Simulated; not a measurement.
Consider CaSe in the rock salt structure (space group Fm-3m, No. 225; a = 5.958 Å). Axes: x, y, z lie along the cube axes.

Calculations: DFT with PBE, PAW potentials and a 420 eV plane-wave cutoff, no spin-orbit coupling.

Base values:

| Property | Result |
|---|---|
| Smallest direct gap | 3.00 eV |
| Electron mass | 1.4 mₑ along k, 0.29 mₑ across (at X) |

The change: tensile biaxial strain of 1.00 % in the plane normal to [001], as in epitaxy on a mismatched substrate; the out-of-plane cell vector and the atoms relax.

Task: How does this affect the energy relative to the base?

Result: The energy rises by 1.8 meV/atom.

Task: Estimate the effect on the smallest direct gap.

Result: The smallest direct gap is nearly the same (3.00 eV against 2.99 eV).

Task: What does the calculation give for the electron mass after the change?

Result: The electron mass becomes 1.4 mₑ along k, 0.30 mₑ across (at X) (base: 1.4 mₑ along k, 0.29 mₑ across (at X)).

Effective masses come from finite differences of ±0.01 Å⁻¹. Along k means along the line from Γ to the band edge. Gaps are read on the SCF mesh and a high-symmetry path. Whether these cells are dynamically stable was not tested.
